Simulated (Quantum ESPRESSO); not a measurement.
A working Quantum ESPRESSO input for Ta₃N₅ (Cmcm, 16 atoms in the cell) (DFT, LDA (PZ), plane waves, GBRV 1.5 ultrasoft (LDA) pseudopotentials):

```fortran
&control
  calculation = 'scf'
  outdir = './work'
  pseudo_dir = './'
  tprnfor = .true.
  tstress = .true.
/
&system
  ibrav = 0
  nat = 16
  ntyp = 2
  ecutwfc = 40
  ecutrho = 320
  occupations = 'smearing'
  smearing = 'marzari-vanderbilt'
  degauss = 0.0147
/
&electrons
  conv_thr = 1.0d-10
  mixing_beta = 0.5
/
ATOMIC_SPECIES
Ta   180.9479  ta_lda_v1.uspp.F.UPF
N     14.0070  n_lda_v1.2.uspp.F.UPF
CELL_PARAMETERS angstrom
   1.9431000000    -5.1059000000     0.0000000000
   1.9431000000     5.1059000000     0.0000000000
   0.0000000000     0.0000000000    10.2624000000
ATOMIC_POSITIONS angstrom
Ta    1.9431000000   -3.0931542200    2.5656000000
Ta    1.9431000000    3.0931542200    7.6968000000
Ta    1.9431000000   -3.7319023100    5.7372973440
Ta    1.9431000000    3.7319023100    0.6060973440
Ta    1.9431000000    3.7319023100    4.5251026560
Ta    1.9431000000   -3.7319023100    9.6563026560
N     1.9431000000    2.6879499960    2.5656000000
N     1.9431000000   -2.6879499960    7.6968000000
N     1.9431000000   -4.6258432820    1.2262541760
N     1.9431000000    4.6258432820    6.3574541760
N     1.9431000000    4.6258432820    9.0361458240
N     1.9431000000   -4.6258432820    3.9049458240
N     1.9431000000   -1.9543342840    0.7571598720
N     1.9431000000    1.9543342840    5.8883598720
N     1.9431000000    1.9543342840    9.5052401280
N     1.9431000000   -1.9543342840    4.3740401280
K_POINTS automatic
7 7 3  0 0 0
```

The run converged in 17 iterations: free energy E − TS -14345.8503 eV; top of the valence band (on the code's own zero) 11.64 eV; gap on the k-point mesh 1.10 eV; pressure -6.45 GPa; largest force (vector length) 0.206 eV/Å. Each of these slips is then made, one at a time:

(1)
```diff
+  nbnd = 63
```

(2)
```diff
-  nat = 16
+  nat = 17
+N     2.3141446605   -1.9502750935    4.7091690624
```

Q: What happens in each case?

A: 
(1) Too few bands. The program stopped before any SCF iteration.
```
Error in routine setup (1):
too few bands
```

(2) One N atom entered a second time, at a position shifted by a fraction of an ångström, so the two nearly coincide. The run converged in 20 iterations without an error; against the sound input the pressure goes from -6.45 to 135.3 GPa, the largest force goes from 0.206 to 942.9 eV/Å and no clean gap remains on the mesh (levels overlap or are partly filled), against 1.10 eV before.

The starting cell comes from a database of published, mostly measured structures (it also holds non-ambient and calculated ones), without a prior relaxation at this level. Spin-orbit coupling is off. In the base run, with a pressure of about -6 GPa the cell is away from its equilibrium volume at this level.

Left out of this page: 3 runs of the series outside the window shown, repeating another row's setting, or not comparable; 2 runs of the series unsound by tests on forces, stress, charge or solver warnings.
